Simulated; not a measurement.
Cl on the 1x1 (0001) surface of corundum (cut with top plane Al), one in a 1x1 cell, started at the site 'hollow Al-O-O-O over O at depth 2.3 Å #2'

Host crystal: corundum, with a band gap (PBE, scalar-relativistic without spin-orbit coupling).

Level of theory: r2SCAN, at the PBE geometry (plane waves to 500 eV, PAW).

Slab: 21 atoms, 6.7 Å thick at the start under the adsorbate (thin: gaps and levels are the slab's own); k 6x6x1, smearing 0.01 eV, dipole-corrected; single point; no symmetry held, on the structure that PBE left; spin-polarised, ending with 1.0 μB a cell; orders that need a larger cell were not tried, no spin-orbit, no U, no dispersion correction. The slab shows no gap over 0.04 eV on its mesh. The program's check for a lower electronic state was not made. At the end it is bonded to Al. In PBE it is, or lies within 0.03 eV of, the lowest of the starts that converged; the order may differ at this level.

```yaml
adsorption energy against ½ Cl2(g) at the same level: -0.27 eV
work_function_of_the_top_face: 8.63 eV
change_of_the_step_from_the_bottom_to_the_top_vacuum_level_against_the_clean_slab: 2.03 eV
height of the binding atom over the mean of the host atoms within 0.3 Å of the top one: 4.034 bohr
nearest_host_atoms_of_the_binding_atom: Al at 2.13 Å, O at 3.28 Å, O at 3.28 Å
caution: the clean host was not checked against rearrangement in a larger or rattled cell
note: in the relaxation the adsorbate left its starting site by 1.6 Å
cost: roughly 16 core-minutes
```

A negative adsorption energy means that the adsorbate is more stable on the surface than in its reference.
